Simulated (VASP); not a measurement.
# Lattice constant a of insulating or semiconducting compounds of the cubic perovskite structure type: r2SCAN against PBE

VASP (plane waves, PAW); cells keep the symmetry of their structure type. Static lattice, each level at its own minimum.

Here x stands for PBE a and y for r2SCAN less PBE.

```csv
solid,PBE a (Å),r2SCAN less PBE (Å),cut-off (eV)
SrTiO3,3.943,-0.028,520
BaTiO3,4.035,-0.025,520
KZnF3,4.138,?,520
BaHfO3,4.202,-0.030,520
BaZrO3,4.238,-0.022,520
CsPbCl3,5.741,-0.061,520
CsSnI3,6.305,-0.060,520
```

Q: Fit y against x with a straight line, and predict the withheld value at x = 4.138.

A: With u = x - 4.7, the rows have u = -0.7570, -0.6650, -0.4980, -0.4620, 1.0410, 1.6050. Means: u 0.044000, y -0.0377. About the means, the sum of products is -0.086932 and the sum of squares of u is 5.1248; the slope is their ratio. Least squares gives y = -0.0369 - 0.01696·u. Residuals (row less fit): -0.0039, 0.0006, -0.0015, 0.0071, -0.0064, 0.0041; standard error 0.0056 (degrees of freedom: 4). The slope is -0.0170 with a standard error of 0.0025. At the withheld row, u = -0.5620, so y = -0.0369 - 0.01696 × (-0.5620) = -0.0274 Å. The calculation gives -0.084 Å, 0.0566 Å below the prediction (91.3 % of the range of y in the table). The row lies between fitted rows. From the scatter of the fitted rows alone, a prediction at this place has a standard error of 0.0063 Å, so the miss is 9.0 times that.

SrTiO3 is here the ideal cubic form; the compound distorts at low or room temperature. BaTiO3 is here the ideal cubic form; the compound distorts at low or room temperature. CsPbCl3 is here the ideal cubic form; the compound distorts at low or room temperature. CsSnI3 is here the ideal cubic form; the compound distorts at low or room temperature. The rows are a random draw from the solids of this series computed here; series whose standard error about the line passes 12 to 30 % of the range of y, or with no trend, aren't shown in this form.
